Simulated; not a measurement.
We consider antifluorite Na2O, described by Hartree–Fock (PAW).

Run with plane-wave cutoff 460 eV, 8×8×8 k mesh, Fermi–Dirac smearing 0.01 eV, scalar-relativistic PAW data made under PBE.

The direct gap at Γ against volume; x = 100 ln(V/13.695 Å³). One gap is withheld.

| V (Å³/atom) | x | gap (eV) |
|---|---|---|
| 13.010 | -5.13 | ? |
| 13.353 | -2.53 | 11.529 |
| 13.695 | 0.00 | 11.355 |
| 14.105 | 2.95 | 11.157 |
| 14.380 | 4.88 | 11.029 |

Task: Fit a straight line to the rows shown, give the volume deformation potential and predict the withheld gap.

Result: Means of the 4 rows: x̄ = 1.325, ȳ = 11.2675 eV. Σ(x − x̄)(y − ȳ) = -2.1515 and Σ(x − x̄)² = 31.895, so the slope is -0.0675 eV per unit of x, and dE_g/d ln V = 100 × (-0.0675) eV. At x = -5.13: 11.2675 + (-0.0675) × (-5.13 − (1.325)) = 11.703 eV. The run gives 11.712 eV, 0.009 eV above the line, as the curve bends the same way over all rows.
